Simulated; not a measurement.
S on the (0001) surface of 4H silicon carbide (H on every top atom; a constructed slab, bottom: 1 H on 1 bottom sites), one in a cell of 33 Å², energies for each. Energies are against ⅛ S8(g), without zero-point or thermal terms; each row is named by its start. All runs are closed-shell: no spin moment was tried, though a free S atom is a triplet, so a magnetic state could lie lower. S started on top of H stayed on the threefold axis, so lower sites off it aren't ruled out.

These are PBE (plane waves to 420 eV, PAW) values and carry that method's errors.

Which of these two starts ends lower in energy?
A) bridge H-H (span 3.1 Å)
B) top H

B, top H. Adsorption energies: top H 2.40 eV; bridge H-H (span 3.1 Å) 2.55 eV. Both are positive: in these states S is less stable on the surface than in S8.
